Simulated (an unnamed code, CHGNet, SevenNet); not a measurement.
How the lattice parameter c of MgF2 (P4₂/mnm, No. 136, 6 atoms in the cell; start mp-1072956) moves with the method

No measured value is used here.

```json
[
 {"level (code)": "CHGNet-r²SCAN", "value (Å)": "3.039"},
 {"level (code)": "SevenNet-0", "value (Å)": "3.086"},
 {"level (code)": "PBE (unnamed code)", "value (Å)": "3.093"},
 {"level (code)": "r²SCAN (unnamed code)", "value (Å)": "3.046"},
 {"level (code)": "r²SCAN+rVV10 (unnamed code)", "value (Å)": "3.038"}
]
```

The cell is rutile, the phase that MgF2 takes at ambient conditions. Cutoffs differ between the levels. The unnamed code's density-functional and Hartree–Fock values are scalar-relativistic unless marked +SOC, with PAW data made under PBE.

Machine-learned potentials (CHGNet-r²SCAN, SevenNet-0) are trained on DFT data: a solid inside that data is no test of them.

A start named mp-… is a Materials Project structure, which need not be a measured phase.

The unnamed code is a program for electronic structure.
